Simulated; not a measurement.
# LaAlO3 with two functionals, P on a Al site

Start from a 20-atom supercell of LaAlO3 in the cubic perovskite structure (space group Pm-3m, No. 221; a = 3.812 Å) at its relaxed geometry.

(Cell as relaxed with PBE.)

Levels (PAW): PBE (420 eV, without spin-orbit coupling); r2SCAN (500 eV, scalar-relativistic without spin-orbit coupling).

Each level relaxes its own structure.

The change: one Al atom is replaced by P, atoms relaxed at fixed cell, starting from a slightly rattled geometry.

```csv
quantity,PBE,r2SCAN
shift of the gap caused by the change,-2.25 eV,(withheld)
gap of the supercell,1.25 eV,(withheld)
pressure,10.8 GPa,(withheld)
```

Given the PBE results, estimate those of r2SCAN.


- shift of the gap caused by the change, r2SCAN: -2.72 eV
- gap of the supercell, r2SCAN: 1.30 eV
- pressure, r2SCAN: 11.4 GPa

PBE's shift of the gap caused by the change lies 0.476 eV above r2SCAN's; PBE's gap of the supercell lies 0.044 eV below r2SCAN's; PBE's pressure lies 0.6 GPa below r2SCAN's. Neither level is exact; r2SCAN is the comparison here, not a measurement.

The magnetic state is the one reached from the starting moments; the real material's order can differ, and small cells can't hold many antiferromagnetic ones. In so small a cell the defect repeats every few ångströms: this is an ordered compound, not a dilute defect. Seeded moments were not kept for P on a Al site. Many cubic perovskites are stable only at high temperature; tilts and polar distortions were not tested.
